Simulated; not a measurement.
# Hypothetical cubic perovskite MnTlI3, element substitutions

The parent structure is MnTlI3 in the cubic perovskite structure (space group Pm-3m, No. 221; ferromagnetic; a hypothetical phase, not in the database extracts checked).

```
CELL_PARAMETERS angstrom
      5.60612     0.00000     0.00000
      0.00000     5.60612     0.00000
      0.00000     0.00000     5.60612
ATOMIC_POSITIONS crystal
  Tl 0.00000 0.00000 0.00000
  Mn 0.50000 0.50000 0.50000
  I  0.00000 0.50000 0.50000
  I  0.50000 0.50000 0.00000
  I  0.50000 0.00000 0.50000
```

Each row replaces one element on all its sites; cell and atoms are relaxed.

The values are results of Kohn–Sham DFT with the PBEsol functional, run with PAW and 420 eV plane waves, without spin-orbit coupling, not measurements.

**Question.** Only one of these has a band gap. Which?
(A) Mn → Hf
(B) I → Br
(C) Tl → Zr

**Answer.** B, I → Br. Computed: Mn → Hf: zero; I → Br: 0.51 eV; Tl → Zr: zero

With Tl present, leaving out spin-orbit coupling can change the band edges. Stability against distortions was not tested. As relaxed here, HfTlI3, MnTlBr3 and ZrMnI3 are hypothetical phases. No Hubbard U is applied and the magnetic state is the run's own (MnTlBr3 ferromagnetic; ZrMnI3 ferrimagnetic, with the Zr moment opposite to that of Mn); other magnetic orders, which need larger cells, were not tried and can change the gap. Where the two band edges lie in opposite spin channels, the gap is a spin-flip gap. Spin-polarised in the final run: base, MnTlBr3 and ZrMnI3; the other runs are not. Many cubic perovskites are stable only at high temperature; tilts and polar distortions were not tested. HfTlI3 has a high density of states at the Fermi level and may be magnetic at this level. Gaps under 0.05 eV, about the width of the smearing, are given as zero.
